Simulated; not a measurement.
**Response to strain in AlN**

Consider AlN in the wurtzite structure (space group P6_3mc, No. 186).

```
CELL_PARAMETERS angstrom
      3.12980     0.00000     0.00000
     -1.56490     2.71049     0.00000
      0.00000     0.00000     5.01733
ATOMIC_POSITIONS crystal
  Al 0.66667 0.33333 0.00337
  Al 0.33333 0.66667 0.50337
  N  0.66667 0.33333 0.62183
  N  0.33333 0.66667 0.12183
```

Cartesian axes are those of the cell as printed.

Strains are applied to the cell and any free atomic positions relax; under biaxial strain the out-of-plane vector relaxes too; under stress the whole cell relaxes.

Computed with PBE (PAW, without spin-orbit coupling), earlier PAW set.

Notes on the quantities. pressure: mean of the normal stresses, compression positive.

| change | volume per atom | band gap | pressure | width of the top valence band |
|---|---|---|---|---|
| base | 10.64 Å³ | 4.04 eV | 0.00 GPa | 2.34 eV |
| biaxial strain −2.97 %, plane normal [001], relaxed out of plane | ? | 4.41 eV | 9.95 GPa | 2.37 eV |
| biaxial strain −0.22 %, plane normal [001], relaxed out of plane | 10.61 Å³ | 4.08 eV | 0.66 GPa | 2.33 eV |
| biaxial strain +0.66 %, plane normal [001], relaxed out of plane | 10.74 Å³ | 3.91 eV | -1.92 GPa | 2.38 eV |
| isotropic strain −3.19 % | 9.65 Å³ | 4.90 eV | ? | 2.50 eV |
| isotropic strain +1.17 % | 11.02 Å³ | 3.74 eV | -6.31 GPa | 2.28 eV |
| uniaxial strain ε_yy = +2.37 % | 10.89 Å³ | 3.78 eV | -4.48 GPa | – |
| uniaxial strain ε_zz = +1.81 % | 10.83 Å³ | 3.96 eV | -3.18 GPa | 2.22 eV |
| uniaxial stress, 5 GPa tension along z | 10.74 Å³ | 4.04 eV | – | 2.23 eV |
| uniaxial stress, 1 GPa tension along z | 10.66 Å³ | 4.04 eV | – | 2.32 eV |

**Question.** Complete the table.

**Answer.** 
- biaxial strain −2.97 %, plane normal [001], relaxed out of plane, volume per atom: 10.17 Å³
- isotropic strain −3.19 %, pressure: 22.77 GPa

Beyond what the load breaks, stability against distortions was not tested.
